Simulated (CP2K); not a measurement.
**Worked example: self-consistent single point of CsBr (P4mm, 2 atoms in the cell) in CP2K**

Computed with PBE, GPW, DZVP-MOLOPT-SR-GTH basis, GTH-PBE potentials (GTH_POTENTIALS) (CP2K 2026.2).

The input file:

```
&GLOBAL
  PROJECT bulk
  RUN_TYPE ENERGY_FORCE
  PRINT_LEVEL MEDIUM
&END GLOBAL
&FORCE_EVAL
  METHOD Quickstep
  STRESS_TENSOR ANALYTICAL
  &DFT
    BASIS_SET_FILE_NAME BASIS_MOLOPT
    POTENTIAL_FILE_NAME GTH_POTENTIALS
    &QS
      METHOD GPW
      EPS_DEFAULT 1E-10
    &END QS
    &MGRID
      CUTOFF 500
      REL_CUTOFF 50
      NGRIDS 5
    &END MGRID
    &SCF
      SCF_GUESS ATOMIC
      EPS_SCF 1E-6
      MAX_SCF 100
      ADDED_MOS 4
      &DIAGONALIZATION
        ALGORITHM STANDARD
      &END DIAGONALIZATION
      &MIXING
        METHOD BROYDEN_MIXING
        ALPHA 0.4
        NBUFFER 10
        BETA 1.5
      &END MIXING
      &SMEAR ON
        METHOD FERMI_DIRAC
        ELECTRONIC_TEMPERATURE [K] 232.09
      &END SMEAR
    &END SCF
    &KPOINTS
      SCHEME MONKHORST-PACK 4 4 4
      GAMMA_CENTERED T
    &END KPOINTS
    &XC
      &XC_FUNCTIONAL PBE
      &END XC_FUNCTIONAL
    &END XC
    &PRINT
      &MO
        EIGENVALUES T
        OCCUPATION_NUMBERS T
        NDIGITS 8
        FILENAME mo
        &EACH
          QS_SCF 0
        &END EACH
        ADD_LAST NUMERIC
      &END MO
      &MULLIKEN ON
      &END MULLIKEN
    &END PRINT
  &END DFT
  &SUBSYS
    &CELL
      ABC 4.26855000 4.26855000 4.26855000
      ALPHA_BETA_GAMMA 90.00000000 90.00000000 90.00000000
      PERIODIC XYZ
    &END CELL
    &COORD
      SCALED
      Cs       0.00000000     0.00000000     0.01171400
      Br       0.50000000     0.50000000     0.50000000
    &END COORD
    &KIND Cs
      BASIS_SET DZVP-MOLOPT-SR-GTH
      POTENTIAL GTH-PBE-q9
    &END KIND
    &KIND Br
      BASIS_SET DZVP-MOLOPT-SR-GTH
      POTENTIAL GTH-PBE-q7
    &END KIND
  &END SUBSYS
  &PRINT
    &FORCES ON
    &END FORCES
    &STRESS_TENSOR ON
    &END STRESS_TENSOR
  &END PRINT
&END FORCE_EVAL
```

The program printed (abridged):

```
 GLOBAL| Method name                                                        CP2K
 GLOBAL| Project name                                                       bulk
 GLOBAL| Run type                                                   ENERGY_FORCE

 CELL| Volume [angstrom^3]:                                            77.775197
 CELL| Vector a [angstrom]:       4.269     0.000     0.000   |a| =     4.268550
 CELL| Vector b [angstrom]:       0.000     4.269     0.000   |b| =     4.268550
 CELL| Vector c [angstrom]:       0.000     0.000     4.269   |c| =     4.268550
 CELL| Angle (b,c), alpha [degree]:                                    90.000000
 CELL| Angle (a,c), beta  [degree]:                                    90.000000
 CELL| Angle (a,b), gamma [degree]:                                    90.000000
 CELL| Numerically orthorhombic:                                             YES
 CELL| Periodicity                                                           XYZ

 DFT| Spin restricted Kohn-Sham (RKS) calculation                            RKS
 DFT| Multiplicity                                                             1
 DFT| Number of spin states                                                    1
 DFT| Charge                                                                   0
 DFT| XC density smoothing                                                  NONE
 DFT| XC derivatives                                                          PW

 QS| Method:                                                                 GPW
 QS| Density plane wave grid type                        NON-SPHERICAL FULLSPACE
 QS| Number of grid levels:                                                    5
 QS| Density cutoff [a.u.]:                                                250.0
 QS| Multi grid cutoff [a.u.]: 1) grid level                               250.0
   [... lines left out ...]
 BRILLOUIN| Wavefunction type                                            COMPLEX
 BRILLOUIN| List of Kpoints [2 Pi/Bohr]                                       36
 BRILLOUIN| Number           Weight            X              Y              Z
 BRILLOUIN|     1           0.03125       -0.25000       -0.25000       -0.25000
 BRILLOUIN|     2           0.03125       -0.25000       -0.25000        0.00000
 BRILLOUIN|     3           0.03125       -0.25000       -0.25000        0.25000
   [... 33 lines left out ...]
 *******************************************************************************

 Extrapolation method: initial_guess

 Re-scaling the density matrix to get the right number of electrons
                  # Electrons              Trace(P)               Scaling factor
                           16                16.000                        1.000

 Number of electrons:                                                         16
 Number of occupied orbitals:                                                  8
 Number of molecular orbitals:                                                12

 Number of orbital functions:                                                 27
 Number of independent orbital functions:                                     27
 SCF WAVEFUNCTION OPTIMIZATION

  Step     Update method      Time    Convergence         Total energy    Change
     1 NoMix/Diag. 0.40E+00      -     2.06172198       -33.7593318395 -3.38E+01
     2 Broy./Diag. 0.40E+00      -     0.02640980       -33.4397138106  3.20E-01
     3 Broy./Diag. 0.40E+00      -     0.09869210       -33.5919200780 -1.52E-01
     4 Broy./Diag. 0.40E+00      -     0.03677570       -33.7369986848 -1.45E-01
     5 Broy./Diag. 0.40E+00      -     0.02079803       -33.7134014752  2.36E-02
     6 Broy./Diag. 0.40E+00      -     0.01221762       -33.6936334690  1.98E-02
     7 Broy./Diag. 0.40E+00      -     0.00208860       -33.6859766234  7.66E-03
   [... 2 lines left out ...]
    10 Broy./Diag. 0.40E+00      -     0.00030401       -33.6832228322  3.36E-04
    11 Broy./Diag. 0.40E+00      -     0.00009237       -33.6829910768  2.32E-04
    12 Broy./Diag. 0.40E+00      -     0.00001726       -33.6829345928  5.65E-05
    13 Broy./Diag. 0.40E+00      -     0.00000716       -33.6829263364  8.26E-06
    14 Broy./Diag. 0.40E+00      -     0.00000055       -33.6829239960  2.34E-06
  *** SCF run converged in    14 steps ***

  Electronic density on regular grids:        -16.0000000000        0.0000000000
  Core density on regular grids:               15.9999999975       -0.0000000025
  Total charge density on r-space grids:       -0.0000000025
  Total charge density g-space grids:          -0.0000000025

  Overlap energy of the core charge distribution:               0.00000000000000
  Self energy of the core charge distribution:                -69.95950835992178
  Core Hamiltonian energy:                                     14.50685465135234
  Hartree energy:                                              27.65044838542071
  Exchange-correlation energy:                                 -5.88071867281657
  Electronic entropic energy:                                  -0.00000000000000
  Fermi energy:                                                 0.14820665693845

  Total energy:                                               -33.68292399596531
  Total energy (extrapolated to T->0):                        -33.68292399596531

                     Mulliken Population Analysis

 #  Atom  Element  Kind  Atomic population                           Net charge
       1     Cs       1          8.271785                              0.728215
       2     Br       2          7.728215                             -0.728215
 # Total charge                             16.000000                  0.000000

 ENERGY| Total FORCE_EVAL ( QS ) energy [hartree]            -33.682923854026427

 FORCES| Atomic forces [hartree/bohr]
 FORCES|   Atom     x               y               z               |f|
 FORCES|      1  4.07229576E-12  4.07004414E-12 -1.04993262E-03   1.04993262E-03
 FORCES|      2 -5.97212237E-12 -5.97224061E-12  1.05057326E-03   1.05057326E-03
 FORCES| Sum    -1.89982661E-12 -1.90219647E-12  6.40632770E-07
 FORCES| Total atomic force                                       6.40632770E-07

 STRESS| Analytical stress tensor [bar]
 STRESS|                        x                   y                   z
 STRESS|      x        1.44597568167E+04   5.63850555136E-06   5.41034653618E-06
 STRESS|      y        5.63850555136E-06   1.44598302850E+04   5.41562275913E-06
 STRESS|      z        5.41034653618E-06   5.41562275913E-06   1.43818953043E+04
 STRESS| 1/3 Trace                                             1.44338274687E+04
```

The run converged in 14 iterations.

The starting cell has typed, rounded lattice constants, without a prior relaxation at this level. Its lattice was rescaled by up to half a per cent. One atom was moved a little off its site on purpose. Values carry the incompleteness of an atom-centred basis.
